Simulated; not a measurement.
The starting structures come from a database of crystals and need not be the phases stable at ambient conditions.

# Evanescent states of K$_{2}$SnHgSe$_{4}$ (I-42m, not sure to be the ambient phase, 8 atoms a cell, 30.3 Å³ an atom, -2 GPa at this level) along the normal of (100)

All values below come from r2SCAN (plane waves, PAW).

The gap is the functional's own, uncorrected, and κ follows it; spin-orbit coupling is left out. Mid-gap values are interpolated between the computed energies.

Energies count from the valence-band top; κ is the least over a 4×4 mesh across the current.

| E (eV) | κ (1/Å) | where |
|---|---|---|
| 0.05 | 0.091 | Γ |
| 0.15 | 0.131 | Γ |
| 0.25 | 0.155 | Γ |
| 0.35 | 0.171 | Γ |
| 0.45 | … | Γ |
| 0.55 | … | Γ |
| 0.65 | … | Γ |
| 0.75 | … | Γ |
| 0.85 | … | Γ |
| 0.95 | … | Γ |
| 1.05 | … | Γ |
| 1.15 | … | Γ |
| 1.25 | … | Γ |
| 1.35 | … | Γ |
| 1.45 | … | Γ |
| 1.55 | 0.149 | Γ |
| 1.65 | 0.127 | Γ |
| 1.75 | 0.095 | Γ |
| 1.85 | 0.027 | Γ |

**Question.** Some entries are withheld; supply them.

**Answer.** 
- 0.45, κ (1/Å): 0.182
- 0.55, κ (1/Å): 0.190
- 0.65, κ (1/Å): 0.196
- 0.75, κ (1/Å): 0.199
- 0.85, κ (1/Å): 0.200
- 0.95, κ (1/Å): 0.200
- 1.05, κ (1/Å): 0.197
- 1.15, κ (1/Å): 0.193
- 1.25, κ (1/Å): 0.186
- 1.35, κ (1/Å): 0.177
- 1.45, κ (1/Å): 0.165
